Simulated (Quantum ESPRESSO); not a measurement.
**A self-consistent single point of TiIn (P4/mmm, 2 atoms in the cell) with Quantum ESPRESSO**

Level of theory: PBEsol, GBRV 1.5 ultrasoft (PBESOL) pseudopotentials (plane waves; Quantum ESPRESSO).

This input was run:

```fortran
&control
 calculation = 'scf'
 prefix = 'TiIn'
 outdir = './tmp/'
 pseudo_dir = './'
 verbosity = 'high'
 tprnfor = .true.
 tstress = .true.
/
&system
 ibrav = 0
 nat = 2
 ntyp = 2
 ecutwfc = 50
 ecutrho = 400
 occupations = 'smearing'
 smearing = 'fd'
 degauss = 0.0073499
/
&electrons
 conv_thr = 1.0d-9
 mixing_beta = 0.3
/
ATOMIC_SPECIES
Ti    47.8670  ti_pbesol_v1.4.uspp.F.UPF
In   114.8180  in_pbesol_v1.4.uspp.F.UPF
ATOMIC_POSITIONS angstrom
Ti    1.4817555000    1.4817555000    2.1196520000
In    0.0000000000    0.0000000000    0.0000000000
K_POINTS automatic
15 15 10  0 0 0
CELL_PARAMETERS angstrom
   2.9635110000     0.0000000000     0.0000000000
   0.0000000000     2.9635110000     0.0000000000
   0.0000000000     0.0000000000     4.2393040000
```

Output, abridged:

```
     Message from routine setup:
     using ibrav=0 with symmetry is DISCOURAGED, use correct ibrav instead
     G-vector sticks info
     --------------------
     sticks:   dense  smooth     PW     G-vecs:    dense   smooth      PW
     Sum         997     497    149                33911    11941    2105

     bravais-lattice index     =            0
     lattice parameter (alat)  =       5.6002  a.u.
     unit-cell volume          =     251.2489 (a.u.)^3
     number of atoms/cell      =            2
     number of atomic types    =            2
     number of electrons       =        25.00
     number of Kohn-Sham states=           17
     kinetic-energy cutoff     =      50.0000  Ry
     charge density cutoff     =     400.0000  Ry
     scf convergence threshold =      1.0E-09
     mixing beta               =       0.3000
     number of iterations used =            8  plain     mixing
     Exchange-correlation= SLA  PW   PSX  PSC
                           (   1   4  10   8   0   0   0)

     crystal axes: (cart. coord. in units of alat)
               a(1) = (   1.000000   0.000000   0.000000 )
               a(2) = (   0.000000   1.000000   0.000000 )
               a(3) = (   0.000000   0.000000   1.430501 )

     reciprocal axes: (cart. coord. in units 2 pi/alat)
               b(1) = (  1.000000  0.000000  0.000000 )
               b(2) = (  0.000000  1.000000  0.000000 )
               b(3) = (  0.000000  0.000000  0.699056 )

     ./ti_pbesol_v1.4.uspp.F.UPF
     Pseudo is Ultrasoft + core correction, Zval = 12.0
     Using radial grid of  851 points,  6 beta functions with:
     Q(r) pseudized with  6 coefficients,  rinner =    1.000   1.000   1.000
                                                       1.000   1.000

     ./in_pbesol_v1.4.uspp.F.UPF
     Pseudo is Ultrasoft + core correction, Zval = 13.0
     Using radial grid of  889 points,  6 beta functions with:
     Q(r) pseudized with  6 coefficients,  rinner =    1.400   1.400   1.400
                                                       1.400   1.400

     atomic species   valence    mass     pseudopotential
     Ti               12.00    47.86700     Ti( 1.00)
     In               13.00   114.81800     In( 1.00)

     16 Sym. Ops., with inversion, found

   Cartesian axes

     site n.     atom                  positions (alat units)
         1        Ti     tau(   1) = (   0.5000000   0.5000000   0.7152503  )
         2        In     tau(   2) = (   0.0000000   0.0000000   0.0000000  )

   Crystallographic axes

     site n.     atom                  positions (cryst. coord.)
         1        Ti     tau(   1) = (  0.5000000  0.5000000  0.5000000  )
         2        In     tau(   2) = (  0.0000000  0.0000000  0.0000000  )

     number of k points=   216  Fermi-Dirac smearing, width (Ry)=  0.0073
                       cart. coord. in units 2pi/alat
        k(    1) = (   0.0000000   0.0000000   0.0000000), wk =   0.0008889
        k(    2) = (   0.0000000   0.0000000   0.0699056), wk =   0.0017778
        k(    3) = (   0.0000000   0.0000000   0.1398112), wk =   0.0017778
   [... 213 lines left out ...]

     Dense  grid:    33911 G-vectors     FFT dimensions: (  36,  36,  54)

     Smooth grid:    11941 G-vectors     FFT dimensions: (  25,  25,  40)

     Initial potential from superposition of free atoms

     starting charge      22.5000, renormalised to      25.0000

     negative rho (up, down):  8.605E-04 0.000E+00

     Self-consistent Calculation

     iteration #  1     ecut=    50.00 Ry     beta= 0.30
     Davidson diagonalization with overlap

---- Real-time Memory Report at c_bands before calling an iterative solver
           151 MiB given to the printing process from OS
           110 MiB allocation reported by mallinfo(arena+hblkhd)
------------------
     ethr =  1.00E-02,  avg # of iterations =  3.3

     negative rho (up, down):  9.179E-04 0.000E+00

     total energy              =    -251.94189221 Ry
     estimated scf accuracy    <       4.15563223 Ry

     iteration #  2     ecut=    50.00 Ry     beta= 0.30
     Davidson diagonalization with overlap

---- Real-time Memory Report at c_bands before calling an iterative solver
           242 MiB given to the printing process from OS
           120 MiB allocation reported by mallinfo(arena+hblkhd)
------------------
     ethr =  1.00E-02,  avg # of iterations =  2.0

     negative rho (up, down):  8.854E-04 0.000E+00

     total energy              =    -252.28655191 Ry
     estimated scf accuracy    <       0.38095297 Ry

     iteration #  3     ecut=    50.00 Ry     beta= 0.30
     Davidson diagonalization with overlap

---- Real-time Memory Report at c_bands before calling an iterative solver
           242 MiB given to the printing process from OS
           121 MiB allocation reported by mallinfo(arena+hblkhd)
------------------
     ethr =  1.52E-03,  avg # of iterations =  3.1

     negative rho (up, down):  7.133E-04 0.000E+00

     total energy              =    -252.36533556 Ry
     estimated scf accuracy    <       0.04375999 Ry

   [... 7 blocks of this kind left out ...]

     iteration # 11     ecut=    50.00 Ry     beta= 0.30
     Davidson diagonalization with overlap

---- Real-time Memory Report at c_bands before calling an iterative solver
           245 MiB given to the printing process from OS
           123 MiB allocation reported by mallinfo(arena+hblkhd)
------------------
     ethr =  1.62E-10,  avg # of iterations =  2.0

     negative rho (up, down):  5.372E-04 0.000E+00

     total energy              =    -252.36807820 Ry
     estimated scf accuracy    <       0.00000007 Ry

     iteration # 12     ecut=    50.00 Ry     beta= 0.30
     Davidson diagonalization with overlap

---- Real-time Memory Report at c_bands before calling an iterative solver
           245 MiB given to the printing process from OS
           123 MiB allocation reported by mallinfo(arena+hblkhd)
------------------
     ethr =  1.62E-10,  avg # of iterations =  3.3

     negative rho (up, down):  5.371E-04 0.000E+00

     End of self-consistent calculation

          k = 0.0000 0.0000 0.0000 (  1475 PWs)   bands (ev):

   -42.8931 -19.4122 -19.0300 -19.0300  -1.1368  -0.7755  -0.3665  -0.3665
    -0.2566   4.1174  12.3805  13.0266  13.0989  15.6007  15.6007  16.4596
    19.3908

     occupation numbers
     1.0000   1.0000   1.0000   1.0000   1.0000   1.0000   1.0000   1.0000
     1.0000   1.0000   1.0000   0.9995   0.9990   0.0000   0.0000   0.0000
     0.0000

          k = 0.0000 0.0000 0.0699 (  1486 PWs)   bands (ev):

   -42.8931 -19.4133 -19.0300 -19.0300  -1.1361  -0.7709  -0.3658  -0.3658
    -0.2564   4.2036  11.6913  13.0939  13.4246  15.5411  15.5411  16.4579
    19.8321

     occupation numbers
     1.0000   1.0000   1.0000   1.0000   1.0000   1.0000   1.0000   1.0000
     1.0000   1.0000   1.0000   0.9991   0.9749   0.0000   0.0000   0.0000
     0.0000

   [... 214 blocks of this kind left out ...]

     the Fermi energy is    13.7905 ev

!    total energy              =    -252.36807822 Ry
     estimated scf accuracy    <          9.5E-11 Ry
     smearing contrib. (-TS)   =      -0.00396422 Ry
     internal energy E=F+TS    =    -252.36411400 Ry

     The total energy is F=E-TS. E is the sum of the following terms:
     one-electron contribution =     -66.89535815 Ry
     hartree contribution      =      50.28674981 Ry
     xc contribution           =     -55.39744817 Ry
     ewald contribution        =    -180.35805749 Ry

     convergence has been achieved in  12 iterations

     negative rho (up, down):  5.371E-04 0.000E+00

     Forces acting on atoms (cartesian axes, Ry/au):

     atom    1 type  1   force =     0.00000000    0.00000000    0.00000000
     atom    2 type  2   force =     0.00000000    0.00000000    0.00000000

     Total force =     0.000000     Total SCF correction =     0.000000

     negative rho (up, down):  5.371E-04 0.000E+00
          total   stress  (Ry/bohr**3)                   (kbar)     P=      -12.14
  -0.00007385   0.00000000   0.00000000          -10.86        0.00        0.00
   0.00000000  -0.00007385   0.00000000            0.00      -10.86        0.00
   0.00000000   0.00000000  -0.00009983            0.00        0.00      -14.69

   JOB DONE.
```

The run converged in 12 iterations.

The starting cell comes from a database of computed structures (which also holds hypothetical and non-ambient phases and stackings), without a prior relaxation at this level. Its lattice was rescaled by a random factor within 2.5 % of one. Spin polarisation is off.
